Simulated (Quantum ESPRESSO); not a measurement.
Checking a run of Quantum ESPRESSO on ZnBi2O6 (Pmn2_1, 18 atoms in the cell). The aim is a self-consistent single point with DFT, PBEsol, plane waves, PseudoDojo standard norm-conserving (PBESOL) pseudopotentials.

Cell that was meant: a = 8.0321 Å, b = 5.6192 Å, c = 5.5617 Å, α = 90.00°, β = 90.00°, γ = 90.00°.

Part of the input:

```fortran
 occupations = 'smearing',
 smearing = 'cold',
 degauss = 0.0099958,
 nbnd = 86,
/
&electrons
 conv_thr = 1.0d-10,
```

Output, abridged:

```
     Message from routine setup:
     using ibrav=0 with symmetry is DISCOURAGED, use correct ibrav instead
     G-vector sticks info
   [... lines left out ...]
        k(    5) = (  -0.5000000   0.0000000   0.0000000), wk =   0.1111111
        k(    6) = (  -0.5000000   0.0000000   0.4814000), wk =   0.2222222
        k(    7) = (  -0.5000000   0.4764722   0.0000000), wk =   0.2222222
        k(    8) = (  -0.5000000   0.4764722   0.4814000), wk =   0.4444444

     Dense  grid:   179423 G-vectors     FFT dimensions: (  90,  64,  64)

     Initial potential from superposition of free atoms

     starting charge     171.9966, renormalised to     172.0000
     Self-consistent Calculation

     iteration #  1     ecut=    85.00 Ry     beta= 0.70

---- Real-time Memory Report at c_bands before calling an iterative solver
           522 MiB given to the printing process from OS
           462 MiB allocation reported by mallinfo(arena+hblkhd)
------------------

     total energy              =   -1881.77306078 Ry
     estimated scf accuracy    <       4.29230286 Ry

     iteration #  2     ecut=    85.00 Ry     beta= 0.70

---- Real-time Memory Report at c_bands before calling an iterative solver
   [... lines left out ...]

---- Real-time Memory Report at c_bands before calling an iterative solver
           699 MiB given to the printing process from OS
           563 MiB allocation reported by mallinfo(arena+hblkhd)
------------------

     total energy              =   -1883.91545565 Ry
     estimated scf accuracy    <          2.4E-10 Ry

     iteration # 20     ecut=    85.00 Ry     beta= 0.70

---- Real-time Memory Report at c_bands before calling an iterative solver
           699 MiB given to the printing process from OS
           563 MiB allocation reported by mallinfo(arena+hblkhd)
------------------
     End of self-consistent calculation

     the Fermi energy is     8.2081 ev

!    total energy              =   -1883.91545565 Ry
     estimated scf accuracy    <          5.0E-11 Ry
     smearing contrib. (-TS)   =       0.00000000 Ry
     internal energy E=F+TS    =   -1883.91545565 Ry

     convergence has been achieved in  20 iterations

     Forces acting on atoms (cartesian axes, Ry/au):

     atom    1 type  1   force =     0.00000000   -0.00229410   -0.00164608
     atom    2 type  1   force =     0.00000000    0.00229410   -0.00164608
     atom    3 type  2   force =     0.00072382   -0.00076576    0.00225587
     atom    4 type  2   force =    -0.00072382    0.00076576    0.00225587
   [... lines left out ...]

     Total force =     0.028324     Total SCF correction =     0.000027

          total   stress  (Ry/bohr**3)                   (kbar)     P=      -67.58
  -0.00040901   0.00000000   0.00000000          -60.17        0.00        0.00
   0.00000000  -0.00049197   0.00000000            0.00      -72.37        0.00
   0.00000000   0.00000000  -0.00047712            0.00        0.00      -70.19

   JOB DONE.
```

**Question.** Is anything amiss in this input, and did it matter?

**Answer.** Yes, there are too few bands, and it mattered, though the energy and pressure look close to the sound ones. The 86 bands just hold the 172 electrons, so every band is forced full and the smearing has no effect. The Fermi level comes out at 8.21 eV instead of 7.39 eV, and the y component of the force on atom 3 (Bi) is -0.020 eV/Å instead of 0.069 eV/Å. The band count has to hold all valence electrons, and a smeared run needs empty bands on top for the tail of the occupations. The run converged in 20 iterations without an error; against the sound input the free energy drops by 3.5 meV/atom, the pressure hardly changes (-6.83 to -6.76 GPa) and the largest force goes from 0.289 to 0.274 eV/Å.

An input that runs soundly differs in these lines (not the only fix; some lines may just follow from the change or write a value another way):
```diff
- nbnd = 86,
```

With that input, the run converged in 14 iterations: free energy E − TS -25631.9133 eV; Fermi level (on the code's own zero) 7.39 eV; pressure -6.83 GPa; largest force (vector length) 0.289 eV/Å (DFT, PBEsol, plane waves, PseudoDojo standard norm-conserving (PBESOL) pseudopotentials).

On the sound input: the starting cell comes from a database of computed structures (which also holds hypothetical and non-ambient phases and stackings), without a prior relaxation at this level. With a pressure of about -7 GPa the cell is away from its equilibrium volume at this level. The run gives no clean gap (levels at the Fermi energy touch, overlap or are partly filled at this smearing), which alone does not show that the compound is a metal. Without a gap this mesh is coarse (it stands for a supercell whose shortest vector is 16 Å).
